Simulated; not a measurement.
Here is the system:

End structure of the (101) (indexed on the two-atom tetragonal cell) surface of TiAl in its 1x1 cell (cut with top plane Al + Ti, bottom plane Al + Ti), outermost plane spacing 2.32 Å in the ideal cut:

```yaml
crystal:
  lattice:
    - [2.82550, 0.00000, 0.00000]
    - [0.00000, 4.95231, 0.00000]
    - [0.00000, 0.00000, 21.00000]
  atoms:
    - { symbol: Al, position: [0.00000, 0.66446, 0.38613] }
    - { symbol: Ti, position: [0.50000, 0.16723, 0.39365] }
    - { symbol: Al, position: [0.00000, 0.34896, 0.50000] }
    - { symbol: Ti, position: [0.50000, 0.84897, 0.50000] }
    - { symbol: Al, position: [0.00000, 0.03347, 0.61387] }
    - { symbol: Ti, position: [0.50000, 0.53069, 0.60635] }
```

Set-up: 6 atoms, Al3Ti3, 4.6 Å thick at the start (thin: gaps and levels are the slab's own); mesh 13x8x1; 0.1 eV smearing; dipole correction on; all atoms relaxed; symmetry of the start imposed; no spin, no spin-orbit, no U.

Q: What is the computed work function of the top face (PBE)?

A: 4.31 eV

Q: Predict the surface energy (mean of both faces) from PBE.

A: 1.70 J/m²
